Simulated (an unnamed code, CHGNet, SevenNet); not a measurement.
## α-quartz-type GeO₂ (metastable phase): properties by level of theory

Reference values: lattice constant a 4.987 Å (measured, temperature not stated, not corrected to a static lattice; as tabulated in Saito and Ono (2011), arXiv:1008.4998); lattice parameter c 5.652 Å (measured, temperature not stated, no zero-point or thermal correction; as tabulated in Saito and Ono (2011), arXiv:1008.4998).

```
level (code)           lattice parameter a (Å)  lattice parameter c (Å)
---------------------  -----------------------  -----------------------
CHGNet-r²SCAN                              ___                    5.676
SevenNet-0                                 ___                      ___
PBE-D4 (unnamed code)                            ___                    5.712
rVV10 (unnamed code)                             ___                    5.748
r²SCAN+rVV10 (unnamed code)                    4.924                      ___
PBE0 (unnamed code)                              ___                    5.698
```

Q: Complete the blanks.

A: 
- CHGNet-r²SCAN, lattice parameter a (Å): 4.945
- SevenNet-0, lattice parameter a (Å): 5.081
- SevenNet-0, lattice parameter c (Å): 5.764
- PBE-D4 (unnamed code), lattice parameter a (Å): 4.970
- rVV10 (unnamed code), lattice parameter a (Å): 4.983
- r²SCAN+rVV10 (unnamed code), lattice parameter c (Å): 5.649
- PBE0 (unnamed code), lattice parameter a (Å): 5.060

Differences from the reference values (errors of the level alone only where the reference is corrected to a static lattice):

```json
[
 {"level": "CHGNet-r²SCAN", "lattice constant a (%)": "-0.84", "lattice parameter c (%)": "+0.42"},
 {"level": "SevenNet-0", "lattice constant a (%)": "+1.88", "lattice parameter c (%)": "+1.98"},
 {"level": "PBE-D4", "lattice constant a (%)": "-0.34", "lattice parameter c (%)": "+1.06"},
 {"level": "rVV10", "lattice constant a (%)": "-0.08", "lattice parameter c (%)": "+1.70"},
 {"level": "r²SCAN+rVV10", "lattice constant a (%)": "-1.26", "lattice parameter c (%)": "-0.05"},
 {"level": "PBE0", "lattice constant a (%)": "+1.46", "lattice parameter c (%)": "+0.81"}
]
```

Nearest: lattice constant a, not ranked (reference at room or unstated temperature); lattice parameter c, not ranked (reference at room or unstated temperature).

Machine-learned potentials (CHGNet-r²SCAN, SevenNet-0) are trained on DFT data: a solid inside that data is no test of them.

The unnamed code's density-functional and Hartree–Fock values are scalar-relativistic unless marked +SOC, with PAW data made under PBE.

Differences are worked out from the printed values.

Static lattice: no zero-point or thermal effects.
